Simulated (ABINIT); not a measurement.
# ABINIT run on YSi3Ir (I4mm, 5 atoms in the cell): self-consistent single point

Computed with PBEsol, norm-conserving pseudopotentials (PseudoDojo nc-sr-04 PBEsol standard) (plane waves; ABINIT 10.0.3).

Input:

```
# YSi3Ir, PseudoDojo nc-sr-04 PBEsol standard
pp_dirpath "./"
pseudos "Y.upf, Si.upf, Ir.upf"
acell 5.8369345388 5.8369345388 5.8369345388 Angstrom
rprim
        -0.3653989925    0.3653989925    0.8561350083
         0.3653989925   -0.3653989925    0.8561350083
         0.3653989925    0.3653989925   -0.8561350083
natom 5
ntypat 3
znucl 39 14 77
typat 1 2 2 2 3
xcart
         0.0000000000    0.0000000000   18.8553419859
         0.0000000000    0.0000000000    7.8251350157
         4.0304267759   -0.0000000000    4.9987412739
         0.0000000000    4.0304267759    4.9987412739
         0.0000000000    0.0000000000   12.3143132883
ecut 36 Ha
occopt 3
tsmear 0.1 eV
nband 27
kptopt 1
ngkpt 9 9 9
nshiftk 1
shiftk 0 0 0
nstep 100
tolvrs 1.0e-12
prtwf 0
prtden 0
prtvol 1
```

Output, abridged:

```
 Symmetries : space group I4 m m (#107); Bravais tI (body-center tetrag.)

 -outvars: echo values of preprocessed input variables --------
            acell      1.1030207734E+01  1.1030207734E+01  1.1030207734E+01 Bohr
             ecut      3.60000000E+01 Hartree
              ixc     -116133
         kptrlatt        9    0    0      0    9    0      0    0    9
          kptrlen      7.25476823E+01
            natom           5
            nband          27
            ngfft          60      60      60
             nkpt          75
            nstep         100
             nsym           8
           ntypat           3
           occopt           3
            rprim     -3.6539899250E-01  3.6539899250E-01  8.5613500830E-01
                       3.6539899250E-01 -3.6539899250E-01  8.5613500830E-01
                       3.6539899250E-01  3.6539899250E-01 -8.5613500830E-01
          spgroup         107
           tolvrs      1.00000000E-12
           tsmear      3.67493254E-03 Hartree
            typat      1  2  2  2  3
             xred      9.9833999567E-01  9.9833999567E-01  0.0000000000E+00
                       4.1431999820E-01  4.1431999820E-01  0.0000000000E+00
                       2.6466999885E-01  7.6466999885E-01  5.0000000000E-01
                       7.6466999885E-01  2.6466999885E-01  5.0000000000E-01
                       6.5200999717E-01  6.5200999717E-01  0.0000000000E+00
            znucl       39.00000   14.00000   77.00000

== DATASET  1 ==================================================================

 Real(R)+Recip(G) space primitive vectors, cartesian coordinates (Bohr,Bohr^-1):
 R(1)= -4.0304268  4.0304268  9.4433470  G(1)=  0.0000000  0.1240563  0.0529473
 R(2)=  4.0304268 -4.0304268  9.4433470  G(2)=  0.1240563  0.0000000  0.0529473
 R(3)=  4.0304268  4.0304268 -9.4433470  G(3)=  0.1240563  0.1240563  0.0000000
 Unit cell volume ucvol=  6.1360376E+02 bohr^3
 Angles (23,13,12)=  1.37135721E+02  1.37135721E+02  6.22292946E+01 degrees

 getcut: wavevector=  0.0000  0.0000  0.0000  ngfft=  60  60  60
         ecut(hartree)=     36.000   => boxcut(ratio)=   2.01396

12 -116133 2 -1 1746                          pspcod,pspxc,lmax,lloc,mmax
     nproj     2     2     2     0

12 -116133 2 -1 1510                          pspcod,pspxc,lmax,lloc,mmax
     nproj     2     2     2     0

12 -116133 3 -1 1304                          pspcod,pspxc,lmax,lloc,mmax
     nproj     2     2     2     2

   2.78141807E+03                                ecore*ucvol(ha*bohr**3)

 newkpt: prtvol=0 or 1, do not print more k-points.
_setup2: Arith. and geom. avg. npw (full set) are    6329.911    6329.901

--- !BeginCycle
solver: {iscf: 7, nstep: 100, nline: 4, wfoptalg: 0, }
tolerances: {tolvrs: 1.00E-12, }
...

     iter   Etot(hartree)      deltaE(h)  residm     vres2
 ETOT  1  -168.34790042261    -1.683E+02 8.767E-02 5.164E+02
 ETOT  2  -168.47881483889    -1.309E-01 2.766E-02 1.400E+02
 ETOT  3  -168.47650992792     2.305E-03 9.535E-03 1.898E+02
 ETOT  4  -168.49172985143    -1.522E-02 6.566E-03 1.933E+00
 ETOT  5  -168.49186873886    -1.389E-04 1.005E-02 1.709E-01
 ETOT  6  -168.49188141739    -1.268E-05 3.091E-03 1.322E-03
 ETOT  7  -168.49188152045    -1.031E-07 4.436E-03 2.149E-04
 ETOT  8  -168.49188153636    -1.590E-08 1.433E-03 1.128E-06
 ETOT  9  -168.49188153646    -1.005E-10 2.081E-03 1.102E-07
 ETOT 10  -168.49188153646    -2.842E-14 6.291E-04 7.274E-09
 ETOT 11  -168.49188153646    -5.372E-12 9.477E-04 9.533E-11
 ETOT 12  -168.49188153647    -7.105E-12 6.329E-04 4.298E-13

 At SCF step   12       vres2   =  4.30E-13 < tolvrs=  1.00E-12 =>converged.

 Cartesian components of stress tensor (hartree/bohr^3)
  sigma(1 1)=  3.26503083E-04  sigma(3 2)=  0.00000000E+00
  sigma(2 2)=  3.26503083E-04  sigma(3 1)=  0.00000000E+00
  sigma(3 3)=  3.71871530E-04  sigma(2 1)=  0.00000000E+00

 ----iterations are completed or convergence reached----

 reduced coordinates (array xred) for    5 atoms
       0.998339995672      0.998339995672      0.000000000000
       0.414319998203      0.414319998203      0.000000000000
       0.264669998851      0.764669998851      0.500000000000
       0.764669998851      0.264669998851      0.500000000000
       0.652009997174      0.652009997174      0.000000000000
 cartesian forces (eV/Angstrom) at end:
    1      0.00000000000000     0.00000000000000    -0.09070887454897
    2     -0.00000000000000    -0.00000000000000     0.28997187126662
    3      0.00000000000000     0.00000000000000    -0.26163140118294
    4     -0.00000000000000     0.00000000000000    -0.26163140118294
    5     -0.00000000000000     0.00000000000000     0.32399980564823
 frms,max,avg= 1.4926255E-01 3.2399981E-01   0.000E+00  0.000E+00 -3.346E-08 e/A
 length scales= 11.030207733913 11.030207733913 11.030207733913 bohr
              =  5.836934538800  5.836934538800  5.836934538800 angstroms
 Fermi (or HOMO) energy (hartree) =   0.34099   Average Vxc (hartree)=  -0.41103
 Eigenvalues (hartree) for nkpt=  75  k points:
 kpt#   1, nband= 27, wtk=  0.00137, kpt=  0.0000  0.0000  0.0000 (reduced coord)
  -3.05634   -1.46973   -1.46873   -1.46873   -1.24198   -0.50863   -0.50577   -0.50577
  -0.10204    0.08643    0.09971    0.14741    0.14741    0.17504    0.22320    0.22959
   0.23226    0.28028    0.28028    0.34345    0.34345    0.35545    0.40799    0.42349
   0.46029    0.46029    0.47014
      occupation numbers for kpt#   1
   2.00000    2.00000    2.00000    2.00000    2.00000    2.00000    2.00000    2.00000
   2.00000    2.00000    2.00000    2.00000    2.00000    2.00000    2.00000    2.00000
   2.00000    2.00000    2.00000    0.67741    0.67741    0.03838    0.00000    0.00000
   0.00000    0.00000    0.00000
 prteigrs : prtvol=0 or 1, do not print more k-points.

--- !EnergyTerms
comment             : Components of total free energy in Hartree
kinetic             :  4.82090044480620E+01
hartree             :  3.90239851560266E+01
xc                  : -3.40380121348834E+01
Ewald energy        : -1.11141687228157E+02
psp_core            :  4.53292213086444E+00
local_psp           : -1.27144295840834E+02
non_local_psp       :  1.20679025095105E+01
internal            : -1.68490180959411E+02
'-kT*entropy'       : -1.70057705700044E-03
total_energy        : -1.68491881536468E+02
total_energy_eV     : -4.58489726578248E+03
band_energy         : -1.63299923861079E+01
...

-Cartesian components of stress tensor (GPa)         [Pressure= -1.0051E+01 GPa]
- sigma(1 1)=  9.60605073E+00  sigma(3 2)=  0.00000000E+00
- sigma(2 2)=  9.60605073E+00  sigma(3 1)=  0.00000000E+00
- sigma(3 3)=  1.09408363E+01  sigma(2 1)=  0.00000000E+00

 Calculation completed.
```

The run converged in 12 iterations.

The starting cell comes from a database of computed structures (which also holds hypothetical and non-ambient phases and stackings), without a prior relaxation at this level. Its lattice was rescaled by a random factor within 2.5 % of one. Spin polarisation is off. With a pressure of about -10 GPa the cell is away from its equilibrium volume at this level.

Cost on one core of a shared machine: roughly 10 min.
